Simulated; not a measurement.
Subject: the energy of cell A over Ni (fcc) and Si (diamond). Reaction: 4 Ni (fcc) + 22 Si (diamond) → cell A. A negative value means that the right-hand side lies lower. The value is per atom of the right-hand side.

Cell A: a periodic stack of composition Ni4Si22, 2.99 g/cm³, strained in plane, with a, b and their angle held at those of Si (diamond, Fd-3m); spin state with PBE: no moments, k-point mesh 12×7×3.
```yaml
crystal:
  lattice:
    - [3.86787, 0.00000, 0.00000]
    - [0.00000, 6.69525, -0.23423]
    - [0.00000, -0.66251, 18.29808]
  atoms:
    - { symbol: Si, position: [0.00000, 0.00777, 0.00036] }
    - { symbol: Si, position: [0.50000, 0.50777, 0.00036] }
    - { symbol: Si, position: [0.00000, 0.03162, 0.13013] }
    - { symbol: Si, position: [0.50000, 0.53162, 0.13013] }
    - { symbol: Si, position: [0.00000, 0.37327, 0.17315] }
    - { symbol: Si, position: [0.50000, 0.87327, 0.17315] }
    - { symbol: Si, position: [0.00000, 0.39957, 0.30205] }
    - { symbol: Si, position: [0.50000, 0.89957, 0.30205] }
    - { symbol: Ni, position: [0.00000, 0.74167, 0.35228] }
    - { symbol: Ni, position: [0.50000, 0.24167, 0.35228] }
    - { symbol: Si, position: [0.00000, 0.61491, 0.47846] }
    - { symbol: Si, position: [0.50000, 0.11491, 0.47846] }
    - { symbol: Ni, position: [0.00000, 0.94376, 0.48432] }
    - { symbol: Ni, position: [0.50000, 0.44376, 0.48432] }
    - { symbol: Si, position: [0.00000, 0.92985, 0.60792] }
    - { symbol: Si, position: [0.50000, 0.42985, 0.60792] }
    - { symbol: Si, position: [0.00000, 0.27318, 0.65433] }
    - { symbol: Si, position: [0.50000, 0.77318, 0.65433] }
    - { symbol: Si, position: [0.00000, 0.29887, 0.78395] }
    - { symbol: Si, position: [0.50000, 0.79887, 0.78395] }
    - { symbol: Si, position: [0.00000, 0.64068, 0.82739] }
    - { symbol: Si, position: [0.50000, 0.14068, 0.82739] }
    - { symbol: Si, position: [0.00000, 0.66600, 0.95708] }
    - { symbol: Si, position: [0.50000, 0.16600, 0.95708] }
    - { symbol: Si, position: [0.00000, 0.07884, 0.37358] }
    - { symbol: Si, position: [0.50000, 0.57884, 0.37358] }
```

Reference: Ni (fcc, Fm-3m), 1 atom in the cell; spin state with PBE: net moment 0.6 μB a cell, k-point mesh 30×30×30 on the run's own vectors. Conventional cell: a = b = c = 3.521 Å, α = β = γ = 90.00°.

Reference: Si (diamond, Fd-3m), 4 atoms in the cell, the relaxed perfect crystal repeated, atoms not moved again, k-point mesh 12×7×15 on the run's own vectors.

Computed with an electronic-structure code (plane waves, PAW), the program's default PAW set, cutoff 420 eV, 500 eV for r2SCAN. The structures are at rest with PBE, within the held lattices; other levels are single points on them. Neutral cells; Fermi-Dirac smearing of at most 0.10 eV in the solids, energies taken to zero width. The lattices are those relaxed with PBE or held as stated, so at other levels the solids can be strained, which adds to the spread. Larger cells are relaxed from a start prepared with the learned potential CHGNet till forces fall under 0.03 eV/Å, which some starts already meet. A dispersion term (D3(BJ), or D4 for r2SCAN) was computed beside these levels and is taken off wherever the name lacks it. The PAW files were made for PBE and serve at the other functionals too. Space groups of crystals are read within 0.01 Å. Static lattices, no vibrational contributions. Cells are local rest points, mostly with their start's symmetry. No search over spin orders was made beyond those shown. Values are for these cell sizes. Cell A has symmetry Cm within 0.02 Å and got no random move, so less symmetric positions, which may lie lower, weren't tried.

Estimate the value that r2SCAN returns for this input.

-56 meV/atom, for 4 Ni (fcc) + 22 Si (diamond) → cell A.

How does the value move with the functional?


| Method | value (meV/atom) | less r2SCAN |
|---|---|---|
| PBE | -68 | -12 |

The levels shown span 12 meV/atom, from PBE (-68) to r2SCAN (-56).

The program is a quantum-chemistry and plane-wave code.
